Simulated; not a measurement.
(BaTiO3)4/(PbTiO3)4 cubic perovskite (001) superlattice on BaTiO3 (BaTiO3 and PbTiO3 held in this type, which need not be the stable form; untilted and non-polar, as the cell's symmetry holds it, where a distortion can lie lower), space group P4/mmm.

The geometry comes from a PBE relaxation.

```xyz
40
Lattice="4.0193 0.0000 0.0000 0.0000 4.0193 0.0000 0.0000 0.0000 31.7664" Properties=species:S:1:pos:R:3 pbc="T T T"
Ba     0.0000     0.0000     0.0171
O      2.0096     2.0096     0.0199
Ti     2.0096     2.0096     2.0258
O      2.0096     0.0000     2.0255
O      0.0000     2.0096     2.0255
Ba     0.0000     0.0000     4.0361
O      2.0096     2.0096     4.0361
Ti     2.0096     2.0096     6.0452
O      2.0096     0.0000     6.0452
O      0.0000     2.0096     6.0452
Ba     0.0000     0.0000     8.0543
O      2.0096     2.0096     8.0544
Ti     2.0096     2.0096    10.0646
O      2.0096     0.0000    10.0649
O      0.0000     2.0096    10.0649
Ba     0.0000     0.0000    12.0733
O      2.0096     2.0096    12.0706
Ti     2.0096     2.0096    14.0865
O      2.0096     0.0000    14.0854
O      0.0000     2.0096    14.0854
Pb     0.0000     0.0000    16.0396
O      2.0096     2.0096    16.0394
Ti     2.0096     2.0096    18.0073
O      2.0096     0.0000    18.0067
O      0.0000     2.0096    18.0067
Pb     0.0000     0.0000    19.9641
O      2.0096     2.0096    19.9660
Ti     2.0096     2.0096    21.9284
O      2.0096     0.0000    21.9284
O      0.0000     2.0096    21.9284
Pb     0.0000     0.0000    23.8928
O      2.0096     2.0096    23.8909
Ti     2.0096     2.0096    25.8496
O      2.0096     0.0000    25.8502
O      0.0000     2.0096    25.8502
Pb     0.0000     0.0000    27.8173
O      2.0096     2.0096    27.8175
Ti     2.0096     2.0096    29.7704
O      2.0096     0.0000    29.7715
O      0.0000     2.0096    29.7715
```

Level of theory: PBE with spin-orbit coupling (plane waves to 420 eV, PAW). The runs are not spin-polarised. Its k-point mesh 6×6×1, Fermi–Dirac width 0.01 eV.

Task: List the levels next to the gap at Γ of this cell's own (folded) zone, from the top of the valence band (the table ends after a fixed count of bands, which can cut a degenerate set).

Result: 
```csv
band,E − E_v (eV)
v8,-0.484
v7,-0.484
v6,-0.366
v5,-0.366
v4,-0.312
v3,-0.312
v2,0.000
v1,0.000
c1,1.622
c2,1.622
c3,1.652
c4,1.652
c5,1.669
c6,1.669
c7,1.687
c8,1.687
```
